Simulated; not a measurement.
A15 V3Si (cubic form, which distorts at low temperature), treated with r²SCAN-D4 (PAW).

Run with plane-wave cutoff 560 eV, 12×12×12 k mesh, Fermi–Dirac smearing 0.05 eV, no spin polarisation, scalar-relativistic PAW data made under PBE.

Computed at the level's own relaxed cell.

### Question
Estimate the volume per atom, bulk modulus B0, lattice constant a and pressure derivative B′ of the bulk modulus that the calculation returns.

### Answer

- volume per atom: 12.70 Å³/atom
- bulk modulus B0: 208 GPa
- lattice constant a: 4.667 Å
- pressure derivative B′ of the bulk modulus: 3.9

The run finds no gap.

Measured, for comparison: equilibrium volume per atom 13.18 Å³/atom, lattice constant a 4.724 Å (temperature not stated, no zero-point or thermal correction; as tabulated in Zeng et al. (2023), arXiv:2309.11055); bulk modulus 171 GPa (300 K, no zero-point or thermal correction, our sources range from 171 to 176; as tabulated in Lu and Klein (1997), arXiv:cond-mat/9704251). Computed (rounded) less measured: equilibrium volume per atom -3.6 %, bulk modulus +22 % (+18 % to +22 % over the range), lattice constant a -1.2 %. A static lattice is as a rule a little smaller and stiffer than an uncorrected measurement, which narrows the difference in the lattice constant a and would widen misses of the other sign.

Note: symmetry holds this phase in the static calculation, where it need not be a minimum.

It cost about 9 core-minutes (a rough figure) of CPU time.
